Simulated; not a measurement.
# A self-consistent single point of TiB2 (P6mm, 3 atoms in the cell) with the unnamed code

Computed with PBE (plane waves, PAW; the unnamed code).

This input was run:

Unnamed-code input:
```yaml
# TiB2
crystal:
  lattice:
    - [1.507425, -2.610937, 0.000000]
    - [1.507425, 2.610937, 0.000000]
    - [0.000000, 0.000000, 3.213850]
  atoms:
    - { symbol: Ti, position: [0.000000, 0.000000, 0.015558] }
    - { symbol: B, position: [0.333333, 0.666667, 0.500000] }
    - { symbol: B, position: [0.666667, 0.333333, 0.500000] }
basis:
  ecutwfc: 420.0 eV
kpoints:
  mp_grid: { grid: [13, 13, 10] }
hamiltonian:
  xc: pbe
  pseudopotentials: { kind: paw }
scf:
  occupations: { method: fermi_dirac, width: 0.1 eV }
output:
  forces: true
  eigenvalues: true
  stress: true
```

Output (repeated stretches shortened):

```
WARN the atoms were moved onto the symmetric positions of the space group found under crystal.symmetry.tolerance 1.0e-5 (fractional …
WARN dft: RAYON_NUM_THREADS=1 ignored (pool sized by the plan → 1); use --threads N
Pseudopotentials: kind: paw
Pseudopotential: Ti, paw, valence charge 12
Pseudopotential: B, paw, valence charge 3
Crystal: 3 atoms, lattice volume = 25.298 Å³
Basis set: ecut = 420 eV, 503 PW (Γ), exchange–correlation on 48×48×48 points (8 copies of the dense FFT grid, shifted against one another)
Bands: 13, of which v1, the nominal top of the filled ones, is band 9 counted from 1 (8 counted from 0)
Symmetry: 12 space group operations
Space group: P6mm (ITA 183), of the structure as read, at distance tolerance 2.9e-5 Å
k-points: 126 of 1690 (time reversal used)
Initial density: superposition of atomic densities (neutral atoms: chi_scale 0, normalization atom), corrected by the library's trained network
Initial wavefunctions: pseudopotential atomic-orbital guess
Eigensolver: davidson
Functional: x = pbe(κ = 0.804, μ = 0.2195149727645171), c = pbe(β = 0.06672455060314922)
SCF iter   1: F=—  HF=-2814.677236 eV  |F-HF|=—  |Δ(HF+E_count)|=         —  Δρ=2.93e-3  dr2=1.56e-3  ethr=1.77e-3  ⟨swp⟩=4.4  Hψ=8018  notcnv=0
all-band conjugate gradients solve this SCF's bands
preconditioner: auto → none
SCF iter   2: F=—  HF=-2814.676650 eV  |F-HF|=—  |Δ(HF+E_count)|=   5.86e-4  Δρ=1.55e-3  dr2=4.60e-4  ethr=8.66e-6  ⟨swp⟩=1.5  Hψ=2909  notcnv=0
SCF iter   3: F=—  HF=-2814.676553 eV  |F-HF|=—  |Δ(HF+E_count)|=   9.64e-5  Δρ=1.34e-4  dr2=3.86e-6  ethr=2.56e-6  ⟨swp⟩=2.9  Hψ=2800  notcnv=0
SCF iter   4: F=—  HF=-2814.676564 eV  |F-HF|=—  |Δ(HF+E_count)|=   1.07e-5  Δρ=4.84e-5  dr2=6.69e-7  ethr=2.15e-8  ⟨swp⟩=2.4  Hψ=2689  notcnv=0
iter 5 did not close the SCF: its close was put off for the readings that it lacked (scf_convergence_deferred on its scf_iter line)
SCF iter   5: F=-2814.676564 eV  HF=-2814.676564 eV  |F-HF|=2.88e-9  |Δ(HF+E_count)|=   2.59e-7  Δρ=7.98e-6  dr2=1.57e-8  ethr=3.71e-9  ⟨swp⟩=2.1  Hψ=2542  notcnv=0
SCF iter   6: F=-2814.676564 eV  HF=-2814.676564 eV  |F-HF|=1.25e-10  |Δ(HF+E_count)|=   3.27e-9  Δρ=1.29e-6  dr2=4.83e-10  ethr=8.72e-11  ⟨swp⟩=2.0  Hψ=5127  notcnv=0
SCF 1 converged in 6 iterations: F = -2814.676564 eV  dr2 = 4.83e-10
SCF converged after 6 iterations
Free energy (F): -2814.676564 eV
Harris-Foulkes:  -2814.676564 eV  (|F-HF|=1.25e-10)
Internal energy: -2814.664077 eV  (E = F + TS)
E sigma→0 (E₀):  -2814.670320 eV
Entropy (-TS):   -0.012487 eV (-4.162 meV/atom)
Fermi energy:    15.418877 eV
--- Per-component energies (eV) ---
  E_band       = -89.655591
  E_kinetic    = 377.282734
  E_local      = -780.120073  (includes V_loc(G=0)·N_el)
  E_nonlocal   = 28.920149
  E_hartree    = 331.818601
  E_xc         = -165.495785
  E_vxc        = -203.322935  (∫ρ·V_xc dr)
  E_paw        = -1204.729640  (= ΣΔE_a)
  E_vpaw       = -176.052561  (= ΣTr[D̂ρ^β])
  E_aug_tail   = 0.000097  (compensation charges beyond the density's cutoff)
  E_ewald      = -1402.340161
  E_smearing   = -0.012487  (= −TS)
  E_closure    = 0.000000  (closes the sum)
  Σ components = -2814.676564   (vs F -2814.676564, Δ=0.00e0)
--- Forces (eV/Å), atoms counted from 1 ---
  atom   1  Ti     0.00000000     0.00000000    -0.75552260
  atom   2  B     -0.00000000    -0.00000000     0.37775015
  atom   3  B      0.00000000     0.00000000     0.37775015
  max |Σ_I F_I| component: 2.23e-5 eV/Å
--- Stress (GPa, compression-positive) ---
        4.910054      -0.000000       0.000000
       -0.000000       4.910054       0.000000
        0.000000       0.000000       3.101810
  P = ⅓ Tr σ = 4.3073 GPa (43.073 kbar)
  The stress holds the Pulay correction. Without it, at fixed plane waves, as pw.x and ABINIT print it: P = 4.0833 GPa
--- Band table (eV; the first three rows and the last of 126) ---
  k-point 0: bands = ["-41.4845", "-17.8476", "-17.5254", "-17.5254", "1.8101", "12.7526", "12.7526", "12.8470", "13.4773", "17.3247", "17.3247", "19.1290", "19.1290"]
  k-point 1: bands = ["-41.4830", "-17.8682", "-17.5238", "-17.5238", "1.9452", "11.8244", "12.8586", "12.8586", "14.3639", "16.9941", "16.9941", "18.8955", "18.8955"]
  k-point 2: bands = ["-41.4791", "-17.9217", "-17.5195", "-17.5195", "2.3298", "10.4853", "13.1716", "13.1716", "15.3588", "16.3441", "16.3441", "18.2639", "18.2639"]
  k-point 125: bands = ["-41.4046", "-17.9470", "-17.8213", "-17.7589", "6.3915", "7.1597", "9.6793", "12.0853", "12.2863", "17.9654", "19.5390", "19.6133", "19.8525"]
```

The run converged in 6 iterations.

The starting cell has typed, rounded lattice constants, without a prior relaxation at this level. Its lattice was rescaled by up to half a per cent. One atom was moved a little off its site on purpose. Spin polarisation is off. With a pressure of about 4 GPa the cell is away from its equilibrium volume at this level. The unnamed code's pressure includes its estimate of the finite-basis (Pulay) stress.
